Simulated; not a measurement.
What Si → As does to TaSi2

Take TaSi2 (space group P6_222, No. 180; a = 4.7588 Å, c = 6.5606 Å) as the base.

Perturbation: As takes the place of Si on all its sites; the structure is relaxed again.

The values are results of PBEsol, scalar-relativistic without spin-orbit coupling, not measurements. Γ-centred 11×11×7 mesh, Fermi–Dirac width 0.05 eV.

```tsv
quantity	base	changed	shift
volume per atom	14.30 Å³	16.39 Å³	+2.09 Å³
density	9.18 g/cm³	11.17 g/cm³	+1.99 g/cm³
lattice parameter a	4.759 Å	4.838 Å	+0.079 Å
c/a ratio	1.379	1.504	+0.125
band gap	zero	zero	–
```

Whether these cells are dynamically stable was not tested. As relaxed here, TaAs2 is a hypothetical phase, not in the database extracts checked. All final runs are without spin polarisation. An odd electron count without spin: TaAs2 and TaSi2.
